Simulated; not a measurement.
# In2HgTe4, response to strain

The parent structure is In$_{2}$HgTe$_{4}$ (space group I-4, No. 82; a = 6.231 Å, c = 12.405 Å). Axes: x, y, z lie along a, b, c of the conventional cell.

Strains are applied to the cell and any free atomic positions relax.

Level of theory: PBEsol, PAW, 420 eV (no spin-orbit coupling).

Notes on the quantities. energy relative to the base: free energy F.

| change | volume per atom | energy relative to the base | band gap |
|---|---|---|---|
| base | 34.41 Å³ | 0 meV/atom | 0.50 eV |
| uniaxial strain ε_zz = −2.25 % | 33.63 Å³ | … | … |
| uniaxial strain ε_zz = −1.50 % | 33.89 Å³ | … | 0.50 eV |
| uniaxial strain ε_zz = −0.75 % | 34.15 Å³ | +0.2 meV/atom | 0.50 eV |

Task: Complete the table.

Result: 
- uniaxial strain ε_zz = −2.25 %, energy relative to the base: +2.1 meV/atom
- uniaxial strain ε_zz = −2.25 %, band gap: 0.51 eV
- uniaxial strain ε_zz = −1.50 %, energy relative to the base: +0.9 meV/atom

With Hg and Te present, leaving out spin-orbit coupling can change the band edges. No phonon test of stability was made.
